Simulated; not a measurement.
A periodic model of amorphous gallium oxide (Ga28O42):

```
CELL_PARAMETERS angstrom
      9.58308     0.00000     0.00000
      0.00000     9.58308     0.00000
      0.00000     0.00000     9.58308
ATOMIC_POSITIONS crystal
  Ga 0.83619 0.99529 0.18706
  Ga 0.86324 0.68686 0.28843
  Ga 0.59814 0.52805 0.86190
  Ga 0.09380 0.28104 0.63769
  Ga 0.82104 0.18282 0.85706
  Ga 0.58290 0.10011 0.29868
  Ga 0.31542 0.68561 0.52598
  Ga 0.94620 0.45434 0.84371
  Ga 0.00766 0.73867 0.03328
  Ga 0.30206 0.43442 0.88203
  Ga 0.59661 0.07733 0.64530
  Ga 0.44460 0.36572 0.48250
  Ga 0.78894 0.74858 0.76905
  Ga 0.75479 0.37979 0.14100
  Ga 0.06471 0.21504 0.30015
  Ga 0.49388 0.10979 0.96835
  Ga 0.45748 0.84859 0.75304
  Ga 0.66268 0.56848 0.53330
  Ga 0.53319 0.55222 0.20820
  Ga 0.15593 0.89816 0.33751
  Ga 0.29767 0.07629 0.54071
  Ga 0.17616 0.55245 0.22875
  Ga 0.30451 0.77682 0.02900
  Ga 0.79654 0.26355 0.47524
  Ga 0.04559 0.95307 0.78069
  Ga 0.62007 0.83286 0.05853
  Ga 0.82012 0.90116 0.50303
  Ga 0.33635 0.27534 0.16213
  O  0.98589 0.30121 0.45669
  O  0.83065 0.80432 0.11984
  O  0.16439 0.35189 0.20247
  O  0.29381 0.87407 0.47192
  O  0.66666 0.02141 0.06940
  O  0.72619 0.53556 0.26050
  O  0.85850 0.33891 0.98383
  O  0.43616 0.90765 0.94910
  O  0.92339 0.63957 0.88610
  O  0.27453 0.57177 0.03510
  O  0.43885 0.11179 0.17013
  O  0.63832 0.87173 0.66851
  O  0.33309 0.71370 0.71596
  O  0.49738 0.14629 0.47040
  O  0.28038 0.28678 0.55524
  O  0.13506 0.83858 0.91889
  O  0.92709 0.83990 0.66526
  O  0.45186 0.45781 0.76883
  O  0.90448 0.01913 0.89198
  O  0.47713 0.57705 0.47558
  O  0.73182 0.23893 0.27804
  O  0.13203 0.41355 0.79035
  O  0.90006 0.30616 0.71794
  O  0.48595 0.73227 0.16011
  O  0.34982 0.25842 0.96857
  O  0.70455 0.95291 0.33434
  O  0.73171 0.56338 0.71619
  O  0.77928 0.09271 0.56778
  O  0.41131 0.03358 0.70103
  O  0.64683 0.37435 0.52407
  O  0.18021 0.78982 0.17851
  O  0.12560 0.08456 0.66076
  O  0.43743 0.39675 0.27975
  O  0.59326 0.44701 0.04153
  O  0.96353 0.86852 0.35936
  O  0.20036 0.08936 0.35753
  O  0.18983 0.59385 0.41404
  O  0.62592 0.16694 0.82526
  O  0.78064 0.70303 0.46388
  O  0.63611 0.72248 0.90042
  O  0.99170 0.59027 0.17342
  O  0.97699 0.11454 0.16716
```

Methods: PBE, scalar-relativistic without spin-orbit coupling; r2SCAN, scalar-relativistic without spin-orbit coupling. Neutral PBE cell, which sets geometry, pressure and energy: sampling: a 2×2×2 Γ-centred mesh; Fermi-Dirac width 0.02 eV; no spin polarisation.

Preparation: random packing, a CHGNet melt and quench, and a DFT relaxation. O atoms were pushed apart under 1.9 Å during the dynamics, to hinder bonds among them. The hot cell started wider than the set density and was brought back towards it in steps. It is the lowest in DFT energy of 2 quenches. It is a model cell: composition and starting density were chosen by hand, and all elements were melted together. No dispersion term was used. A short ab initio anneal came between quench and relaxation. Its density started from a set value of 4.73 and ended at 4.95 g/cm³. The quench (nominally 350 K/ps over its main leg) was far faster than any real one, so the model tends to hold more defects than a real film. Values belong to this one cell and scatter from quench to quench. The volume was free in the relaxation, at fixed shape.

Question: Give the pressure, the energy against reference phases and the spacing of the highest filled and lowest empty levels.

Answer: 
| Property | Result |
|---|---|
| Pressure on a 2×2×2 Γ-centred mesh | 0.09 GPa |
| Largest force and stress component on that mesh (the relaxation ran on the zone centre alone) | 0.05 eV/Å and 1.6 GPa |
| Energy relative to beta Ga2O3 (lowest mix at this level among the phases computed, not always the ambient ones) | 15.7 kJ/mol of atoms |
| Level gap on a 2×2×2 Γ-centred mesh (PBE) | 1.20 eV |
| Level gap at the zone centre (PBE) | 1.19 eV |
| Level gap at the zone centre (r2SCAN) | 1.71 eV |
| Distance between the nearest levels spread over more than a fifth of the atoms or a third of the atoms of their main element (six at least) (PBE, zone centre) | 2.06 eV |

Question: At PBE and the zone centre, how localised are the states just below and above the Fermi level (participation number: the atoms over which a state spreads)?

Answer: The highest filled state is spread over 3.0 atoms' worth, largest on O41, with weights by element (charge in smoothed Voronoi cells) O 0.95, Ga 0.05. The lowest empty state is spread over 64.1 atoms' worth, largest on Ga23, with weights by element (charge in smoothed Voronoi cells) O 0.53, Ga 0.47.

At PBE the levels at the filled edge of the gap are localised (band-tail or defect states), and the nearest spread-out levels lie 2.1 eV apart at the zone centre.

Neighbours within Ga-Ga 2.68 Å, Ga-O 2.32 Å, O-O 1.58 Å count as bonded. Two cations that share two anions don't count as bonded, nor two that share one unless they lie closer than Ga-Ga 2.61 Å.
